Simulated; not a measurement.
## ZnF2: band gap against strain

ZnF2 (rutile, P4_2/mnm, 11.603 Å³/atom at rest, c along z) under a strain ε along c (axis z), the other axes held. PBEsol in a plane-wave DFT program (PAW, default set), 420 eV, 7×7×11 Γ-centred mesh, Fermi-Dirac smearing 0.05 eV; ions are relaxed within the symmetry of each cell. Gaps are the smallest over the k-mesh and a band path, without spin-orbit coupling; in all rows the valence edge lies at Γ and the conduction edge at Γ.

Here s stands for strain and Eg for gap.

```csv
strain (%),gap (eV)
-3.00,?
-1.80,3.498
-1.20,3.484
-0.60,3.469
0.00,3.453
```

Fit Eg against s with a straight line, and predict the withheld value at s = -3.00.

Means: s -0.90000, Eg 3.4760. About the means, the sum of products is -0.045000 and the sum of squares of s is 1.8000; the slope is their ratio. Least squares gives Eg = 3.4535 - 0.02500·s. Residuals (row less fit): -0.0005, 0.0005, 0.0005, -0.0005; standard error 0.0007 (degrees of freedom: 2). Over these rows the gap moves by -2.5 ± 0.05 eV per unit strain. At the withheld row, Eg = 3.4535 - 0.02500 × (-3.0) = 3.5285 eV. The calculation gives 3.525 eV, 0.0035 eV below the prediction (4.9 % of the range of Eg in the table). The row lies outside the fitted rows, so this is an extrapolation. From the scatter of the fitted rows alone, a prediction at this place has a standard error of 0.0014 eV, so the miss is 2.5 times that.

One order more, fitted to all 6 runs of the series, follows each within 0.001, so the miss is the next term of a smooth law. Rows are the converged runs of the series near zero and its far end; series whose fitted rows scatter by over a few per cent of the range, as at a crossing or softening among them, aren't shown in this form. Most that stay on the fit to the last digits aren't either.
